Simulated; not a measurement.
Base system: BaF₂ in the fluorite structure (space group Fm-3m, No. 225; a = 6.1374 Å).

One thing is altered: Ca replaces 50.0 % of the Ba, ordered in a cell of 6 atoms (starting symmetry P4/mmm) and fully relaxed.

The other end (x = 1) is CaF2 in the fluorite structure (space group Fm-3m, No. 225): 13.27 Å³/atom, gap 7.25 eV.

Levels (PAW): PBEsol (420 eV, no SOC); r2SCAN (500 eV, scalar-relativistic without spin-orbit coupling).

The geometry is relaxed with PBEsol.

* **PBEsol band gap**: 6.23 eV
* **PBEsol gap character**: indirect, X → Γ
* **PBEsol smallest direct gap**: 6.52 eV
* **PBEsol pressure**: 0.0 kbar

Predict the band gap, gap character, smallest direct gap and pressure from r2SCAN.

The band gap rises by 0.64 eV (6.23 eV → 6.87 eV); the gap character (in this cell's own zone, which can be folded) stays indirect, X → Γ; the smallest direct gap goes up by 0.643 eV, from 6.52 eV to 7.17 eV; the pressure goes from zero to 14.9 kbar.

Single points use the geometry relaxed with PBEsol. Their cutoffs differ, which shifts pressures a little. Each cell is one ordered arrangement of few atoms, which overstates ordering effects compared with a random alloy. No phonon test of stability was made. Labels are those of the standard path for the cell's own space group.
